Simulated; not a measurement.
## Ru3Si (model structure, started from the D03 type, Fm-3m, No. 225, 4 atoms in the cell): enthalpy of formation by level of theory

No measured value is used here.

```json
[
 {"level (code)": "PBE", "value (eV/atom)": "0.056"},
 {"level (code)": "PBEsol", "value (eV/atom)": "___"},
 {"level (code)": "PBE-D3(BJ)", "value (eV/atom)": "0.016"}
]
```

Q: Complete the blanks.

A: 
- PBEsol, value (eV/atom): 0.038

Each level is taken at its own relaxed cell. The program's density-functional and Hartree–Fock values are scalar-relativistic unless marked +SOC, with PAW data made under PBE.

A model structure was made by putting elements into a prototype or built by hand; it is no filed structure, need not be a known phase, and can be a saddle point held by its symmetry.
